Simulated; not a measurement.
Worked example: self-consistent single point of MgS (Fm-3m, 2 atoms in the cell) in the unnamed code.

Level of theory: PBE, PAW files (plane waves; the unnamed code).

```
CELL_PARAMETERS angstrom
      0.00000     2.54867     2.54867
      2.54867     0.00000     2.54867
      2.54867     2.54867     0.00000
ATOMIC_POSITIONS crystal
  Mg 0.00000 0.00000 0.00000
  S  0.50000 0.50000 0.50000
```

Reference input (self-consistent single point, DFT, PBE0, plane waves, PAW files made with PBE): basis.ecutwfc = 420 eV; kpoints.mp_grid.grid = 7 7 7; hamiltonian.xc = pbe0; hamiltonian.pseudopotentials = {kind: paw} (the program's default PAW files); scf.occupations.method = fixed. This run's input differs from it in these lines:

Unnamed-code input:
```diff
@@ -15,3 +15,3 @@
 hamiltonian:
-  xc: pbe0
+  xc: pbe
   pseudopotentials:
```

Output, abridged:

```
SCF iter   1: F=—  HF=-2828.697087 eV  |F-HF|=—  |Δ(HF+E_count)|=         —  Δρ=5.28e-4  dr2=4.48e-5  ethr=1.77e-3  ⟨swp⟩=5.2  Hψ=1291  notcnv=0  defer=34
all-band conjugate gradients solve this SCF's bands
preconditioner: auto → none
SCF iter   2: F=—  HF=-2828.696547 eV  |F-HF|=—  |Δ(HF+E_count)|=   5.40e-4  Δρ=5.60e-4  dr2=1.50e-4  ethr=2.80e-7  ⟨swp⟩=3.0  Hψ=640  notcnv=0  defer=35
SCF iter   3: F=—  HF=-2828.696513 eV  |F-HF|=—  |Δ(HF+E_count)|=   3.36e-5  Δρ=2.46e-4  dr2=2.01e-5  ethr=2.80e-7  ⟨swp⟩=2.0  Hψ=314  notcnv=0  defer=36
SCF iter   4: F=—  HF=-2828.696540 eV  |F-HF|=—  |Δ(HF+E_count)|=   2.62e-5  Δρ=1.26e-4  dr2=6.68e-6  ethr=1.26e-7  ⟨swp⟩=2.1  Hψ=332  notcnv=0  defer=40
SCF iter   5: F=—  HF=-2828.696538 eV  |F-HF|=—  |Δ(HF+E_count)|=   1.65e-6  Δρ=7.71e-5  dr2=2.90e-6  ethr=4.18e-8  ⟨swp⟩=1.1  Hψ=246  notcnv=0  defer=39
SCF iter   6: F=—  HF=-2828.696537 eV  |F-HF|=—  |Δ(HF+E_count)|=   9.07e-7  Δρ=3.42e-5  dr2=5.53e-7  ethr=1.82e-8  ⟨swp⟩=2.0  Hψ=304  notcnv=0  defer=38
SCF iter   7: F=-2828.696537 eV  HF=-2828.696537 eV  |F-HF|=2.71e-8  |Δ(HF+E_count)|=   1.97e-7  Δρ=8.51e-6  dr2=3.71e-8  ethr=6.25e-10  ⟨swp⟩=6.7  Hψ=1219  notcnv=0
SCF 1 converged in 7 iterations: F = -2828.696537 eV  dr2 = 3.71e-8
Free energy (F): -2828.696537 eV
Internal energy: -2828.696537 eV  (E = F + TS)
E sigma→0 (E₀):  -2828.696537 eV
Fermi energy:    7.127924 eV
--- Forces (eV/Å), atoms counted from 1 ---
  atom   1  Mg    -0.00000000     0.00000000     0.00000000
  atom   2  S      0.00000000    -0.00000000    -0.00000000
--- Stress (GPa, compression-positive) ---
        6.667561       0.000000       0.000000
        0.000000       6.667561      -0.000000
        0.000000       0.000000       6.667561
  P = ⅓ Tr σ = 6.6676 GPa (66.676 kbar)
  The stress holds the Pulay correction. Without it, at fixed plane waves, as pw.x and ABINIT print it: P = 6.6625 GPa
```

The run converged in 7 iterations. Against the reference run the pressure goes from 5.09 to 6.67 GPa and the gap on the mesh goes from 4.907 to 3.136 eV.

The starting cell comes from a database of computed structures (which also holds hypothetical and non-ambient phases and stackings), without a prior relaxation at this level. Its lattice was rescaled by a random factor within 2.5 % of one. With a pressure of about 7 GPa the cell is away from its equilibrium volume at this level. The unnamed code's pressure includes its estimate of the finite-basis (Pulay) stress.
